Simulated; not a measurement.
System: interstitial Cu in wurtzite BeO (charge state +1). Method: PBE, PAW (plane waves to 420 eV).

Cell of 72 host sites held at the relaxed PBE lattice; the Γ point alone; Fermi-Dirac width 0.01 eV, spin-restricted; finite-size errors left in. Static, classical nuclei. The charge state is imposed; whether it is stable for some Fermi level was not computed. Sites that were not tried may lie lower.

Barriers: single points on a 2×2×2 k-point mesh shifted by half a step along c at the bands' geometries.

A. several atoms move together, Cu the farthest; the atom moves 1.23 Å along (0.00, 0.45, 0.00) of the unit cell; the moving atom starts with neighbours Be at 1.96, 2 Be at 2.20, 2 Be at 2.25; O at 1.80, 2 O at 1.99, 2 O at 2.25 Å and ends with Be at 1.96, 2 Be at 2.20, 2 Be at 2.25; O at 1.80, 2 O at 1.99, 2 O at 2.25 Å; saddle order inconclusive.
B. one Cu atom jumps by itself; the atom moves 1.48 Å along (0.54, 0.00, 0.00) of the unit cell; the moving atom starts with neighbours Be at 1.96, 2 Be at 2.20, 2 Be at 2.25; O at 1.80, 2 O at 1.99, 2 O at 2.25 Å and ends with Be at 1.96, 2 Be at 2.20, 2 Be at 2.25; O at 1.80, 2 O at 1.99, 2 O at 2.25 Å; saddle order inconclusive, on a symmetry element.

A band can be held on a symmetry element, so unchecked saddle points there may be too high.

Problem. Order them by forward barrier (lowest first) at the level PBE, PAW.

Solution. B (0.15 eV), A (0.44 eV)
